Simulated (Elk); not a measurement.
**Elk on Na3Pr (I4/mmm, 4 atoms in the cell)**

No slip was planted in this input, yet its SCF did not converge at the first settings. Method: DFT, PBEsol, all-electron FP-LAPW, Elk's shipped species files, default APW+lo basis.

This input was run:

```
tasks
  0

xctype
  22

spinpol
  .true.

reducebf
  0.5

nempty
  10

swidth
  0.00367493

maxscl
  100

avec
   -4.8263113894    4.8263113894   10.4718114950
    4.8263113894   -4.8263113894   10.4718114950
    4.8263113894    4.8263113894  -10.4718114950

atoms
  2
  'Na.in'
  3
  0.7500000000  0.2500000000  0.5000000000    0.0 0.0 0.0
  0.2500000000  0.7500000000  0.5000000000    0.0 0.0 0.0
  0.5000000000  0.5000000000  0.0000000000    0.0 0.0 0.0
  'Pr.in'
  1
  0.0000000000  0.0000000000  0.0000000000    0.0 0.0 -1.0

ngridk
  5 5 5
```

The program printed (abridged):

```
│ Self-consistent loop started │
│ Loop number : 1 │
 total energy                :     -9617.91070819
 total moment                :   0.8268055999
│ Loop number : 2 │
 total energy                :     -9620.73490980
 total moment                :   0.8854428694
RMS change in Kohn-Sham potential (target) :    1.356651267     (  0.1000000000E-05)
Absolute change in total energy (target)   :    2.824201610     (  0.1000000000E-03)
│ Loop number : 3 │
 total energy                :     -9630.44694153
 total moment                :    1.001732371
RMS change in Kohn-Sham potential (target) :    1.272916184     (  0.1000000000E-05)
Absolute change in total energy (target)   :    10.41808213     (  0.1000000000E-03)
│ Loop number : 4 │
   [... lines left out ...]
Absolute change in total energy (target)   :    16.97216012     (  0.1000000000E-03)
│ Loop number : 98 │
 total energy                :     -9974.85816138
 total moment                :   -5.838059235
RMS change in Kohn-Sham potential (target) :    1.652085207     (  0.1000000000E-05)
Absolute change in total energy (target)   :    349.5796965     (  0.1000000000E-03)
│ Loop number : 99 │
 total energy                :     -9554.85897878
 total moment                :  -0.4587816803E-01
RMS change in Kohn-Sham potential (target) :    1.199110995     (  0.1000000000E-05)
Absolute change in total energy (target)   :    332.6042585     (  0.1000000000E-03)
│ Loop number : 100 │
Reached self-consistent loops maximum

Energies :
 Fermi                       :     0.129104340367
 xc effective B-field        :    -0.154540246587E-02
 external B-field            :      0.00000000000
 total energy                :     -9621.03982199
 (external B-field energy excluded from total)

Density of states at Fermi energy :    130.1573474
 (states/Hartree/unit cell)

Estimated indirect band gap :   0.4511961441E-03
   [... lines left out ...]
Estimated direct band gap   :   0.4025121143E-02
   [... lines left out ...]
 interstitial                :    6.908381523
 muffin-tins (core leakage)
  species :    1 (Na)
   atom    1                 :    10.14335733     (  0.6661338148E-15)
   atom    2                 :    10.14335733     (  0.6661338148E-15)
   atom    3                 :    10.15122732     ( -0.8881784197E-15)
  species :    2 (Pr)
   atom    1                 :    54.65367649     (  0.1016296728E-03)
 total in muffin-tins        :    85.09161848
 total calculated charge     :    92.00081021
 total charge                :    92.00000000
 error                       :   0.8102140799E-03

Moments :
 interstitial                :  -0.2625527769
 muffin-tins
  species :    1 (Na)
   atom    1                 :  -0.1436322753E-02
   atom    2                 :  -0.1436322753E-02
   atom    3                 :  -0.4263264813E-02
  species :    2 (Pr)
   atom    1                 :  -0.2083149898
 total in muffin-tins        :  -0.2154509001
 total moment                :  -0.4780036771

│ Self-consistent loop stopped │
```

**Question.** Which changes of the SCF settings fix it?

**Answer.** This is not unique; one that fits is Convergence came with: broydpm: default → 0.8 0.15.

```
change                                             ending  iterations  energy (eV/atom)  net moment (μB/atom)
------------------------------------------  -------------  ----------  ----------------  --------------------
broydpm: default → 0.8 0.15                     converged          54       -66161.3808                  0.83
mixtype: default → 0; beta0: default → 0.2  not converged         100                 –                     –
rmtscf: default → 0.8                       not converged         100                 –                     –
```

The starting cell comes from a database of computed structures (which also holds hypothetical and non-ambient phases and stackings), without a prior relaxation at this level. Its lattice was rescaled by a random factor within 2.5 % of one. Spin-orbit coupling is off.
